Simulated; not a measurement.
Input and output of a self-consistent single point for a (101) slab of AlB2 (cut from a parent of space group no. 191; 9 atoms in the cell) (unnamed code).

Level of theory: PBE, PAW files (plane waves; the unnamed code).

```
AlB2
1.0
    3.03687     0.00000     0.00000
    1.51843     4.22932     0.00000
    0.00000     0.00000    19.74830
Al B
3 6
Direct
  0.93578   0.55776   0.44007
  0.62913   0.17106   0.54280
  0.32248   0.78436   0.64554
  0.52465   0.38001   0.35446
  0.65355   0.12221   0.42295
  0.21800   0.99331   0.45719
  0.34690   0.73551   0.52568
  0.91135   0.60661   0.55993
  0.04025   0.34881   0.62841
```

Reference input (self-consistent single point, DFT, PBE, plane waves, PAW files): kpoints.mp_grid.grid = 15 15 1; hamiltonian.xc = pbe; hamiltonian.pseudopotentials = {kind: paw} (the program's default PAW files); scf.occupations.method = cold; scf.occupations.width = 0.136 eV; efield.axis = 3; efield.dipole_correction = true. This run's input differs from it in these lines:

Unnamed-code input:
```diff
@@ -21,5 +21,2 @@
   pseudopotentials: { paw: { folder: ./paw }, kind: paw }
-efield:
-  axis: 3
-  dipole_correction: true
 scf:
@@ -29,2 +26,3 @@
   eigenvalues: true
+  stress: true
```

The program printed (abridged):

```
SCF iter   1: F=—  HF=-2548.137418 eV  |F-HF|=—  |Δ(HF+E_count)|=         —  Δρ=5.21e-2  dr2=2.36e1  ethr=3.10e-3  ⟨swp⟩=8.1  Hψ=10255  notcnv=0
all-band conjugate gradients solve this SCF's bands
preconditioner: auto → LDOS
SCF iter   2: F=—  HF=-2544.808315 eV  |F-HF|=—  |Δ(HF+E_count)|=    3.33e0  S|Δr|=    0.00e0  Δρ=3.66e-2  dr2=1.76e1  ethr=3.10e-3  ⟨swp⟩=6.5  Hψ=5254  notcnv=0  defer=225
   [... lines left out ...]
SCF iter   7: F=—  HF=-2542.475273 eV  |F-HF|=—  |Δ(HF+E_count)|=   1.83e-5  S|Δr|=    0.00e0  Δρ=5.08e-5  dr2=1.04e-5  ethr=1.09e-6  ⟨swp⟩=2.6  Hψ=2105  notcnv=0  defer=222
SCF iter   8: F=—  HF=-2542.475247 eV  |F-HF|=—  |Δ(HF+E_count)|=   2.53e-5  S|Δr|=    0.00e0  Δρ=1.74e-5  dr2=1.32e-6  ethr=3.83e-8  ⟨swp⟩=2.6  Hψ=2608  notcnv=0  defer=223
SCF iter   9: F=-2542.475248 eV  HF=-2542.475248 eV  |F-HF|=3.97e-8  |Δ(HF+E_count)|=   3.51e-7  S|Δr|=    0.00e0  Δρ=4.58e-6  dr2=9.36e-8  ethr=3.70e-10  ⟨swp⟩=19.5  Hψ=13410  notcnv=0
SCF 1 converged in 9 iterations: F = -2542.475248 eV  dr2 = 9.36e-8
Stability not checked (fill_not_monotonic)
Free energy (F): -2542.475248 eV
Internal energy: -2542.470299 eV  (E = F + TS)
E sigma→0 (E₀):  -2542.473598 eV
Entropy (-TS):   -0.004948 eV (-0.550 meV/atom)
Fermi energy:    0.047955 eV
--- Forces (eV/Å), atoms counted from 1 ---
  atom   1  Al     0.00000001     0.08776359    -1.39362751
  atom   2  Al     0.00000001     0.22668972     0.17826262
  atom   3  Al    -0.00000000    -0.00695141    -0.10272742
  atom   4  B     -0.00000004    -0.63158541     2.06753094
   [... lines left out ...]
  atom   9  B     -0.00000001    -0.23532436     0.29035444
--- Stress (GPa, compression-positive) ---
       -4.122809      -0.000000       0.000000
       -0.000000      -5.083768       0.016546
        0.000000       0.016546      -1.767385
  P = ⅓ Tr σ = -3.6580 GPa (-36.580 kbar)
  The stress holds the Pulay correction. Without it, at fixed plane waves, as pw.x and ABINIT print it: P = -3.7023 GPa
```

The run converged in 9 iterations. Against the reference run the free energy goes down by 1.2 meV/atom and the largest force hardly changes (2.168 to 2.162 eV/Å).

The starting cell comes from a database of computed structures (which also holds hypothetical and non-ambient phases and stackings), without a prior relaxation at this level. The slab is cut from that crystal, and its faces are unrelaxed. Its lattice was rescaled in the plane by a random factor within 2.5 % of one. Spin polarisation is off, though cut faces can carry moments; the slab shows no gap. Forces in this geometry exceed 1 eV/Å.

Cost on one core of a shared machine: roughly 40 s.
